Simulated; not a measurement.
## A worked fit of the energy against the cutoff, with one run withheld: Zr (P-3m1, 2 atoms in the cell)

```
CELL_PARAMETERS angstrom
      1.62308    -2.81125     0.00000
      1.62308     2.81125     0.00000
      0.00000     0.00000     5.17575
ATOMIC_POSITIONS crystal
  Zr 0.33333 0.66667 0.25966
  Zr 0.66667 0.33333 0.75000
```

Method: PBE (plane waves, PAW).

Base settings: basis.ecutwfc = 420 eV; kpoints.mp_grid.grid = 12 12 7; hamiltonian.xc = pbe; hamiltonian.pseudopotentials = {kind: paw} (the program's default PAW files); scf.occupations.method = gaussian; scf.occupations.width = 0.1 eV.

The last step of the ladder, which sets the zero, is basis.ecutwfc = 1010 eV.

The starting cell has typed, rounded lattice constants, without a prior relaxation at this level. Its lattice was rescaled by up to half a per cent. One atom was moved a little off its site on purpose.

An empirical form for the window shown: the miss falls exponentially with the largest wave vector, which goes as √cutoff: ln(ΔF) = a + b·√cutoff.

| basis.ecutwfc | √cutoff (√eV) | F less the last step's (meV/atom) | ln of it |
|---|---|---|---|
| 210 eV | 14.491 | 831.88 | 6.724 |
| 230 eV | 15.166 | ? | ? |
| 250 eV | 15.811 | 165.80 | 5.111 |
| 295 eV | 17.176 | 20.89 | 3.039 |
| 335 eV | 18.303 | 3.55 | 1.267 |

Question: Fit the line to the 4 rows given and predict the withheld one.

Answer: Means: x̄ = 16.445, ȳ = 4.0353. Σ(x − x̄)(y − ȳ) = -11.81 and Σ(x − x̄)² = 8.207, so b = -1.439 and a = ȳ − b·x̄ = 27.700; ΔF halves for each 0.48 in √cutoff. The largest residual of the fitted rows is 0.16. At x = 15.166 the line gives 5.876, that is 356 meV/atom. The run gave 380.40 meV/atom, a miss of 24.40 meV/atom (6 %). The table is a window of a longer ladder. The rows were chosen because the form fits them, the withheld one included, so this shows the method and is no test of the form.

Left out of this page: 10 runs of the series outside the window shown, repeating another row's setting, or not comparable.

Keys are those of the program.
